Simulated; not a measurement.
A structure of CaF2-ML on WTe2 (WTe2 trigonal-prismatic (1H), a metastable form; CaF2-ML a predicted or substrate-bound sheet, here free; layers strained to one cell) off equilibrium:

```
CELL_PARAMETERS angstrom
      3.51016     0.00000     0.00000
     -1.75508     3.03989     0.00000
      0.00000     0.00000    26.62000
ATOMIC_POSITIONS crystal
  Te 0.66667 0.33333 0.33809
  W  0.33333 0.66667 0.40609
  Te 0.66667 0.33333 0.47408
  F  0.33333 0.66667 0.59053
  Ca 0.00000 0.00000 0.62622
  F  0.66667 0.33333 0.66191
```

Method: PBE+D3(BJ) (plane waves to 420 eV, PAW). Scalar-relativistic, without spin–orbit coupling. Its k-point mesh 9×9×1, Fermi–Dirac width 0.01 eV. A dipole correction is on.

Task: What forces act on the atoms (eV/Å, in the order given)?

Result: 
| atom | Fx | Fy | Fz |
|---|---|---|---|
| Te1 | 0.000 | 0.000 | -0.196 |
| W2 | 0.000 | 0.000 | 0.025 |
| Te3 | 0.000 | 0.000 | 0.216 |
| F4 | 0.000 | 0.000 | -0.313 |
| Ca5 | 0.000 | 0.000 | -0.083 |
| F6 | 0.000 | 0.000 | 0.352 |
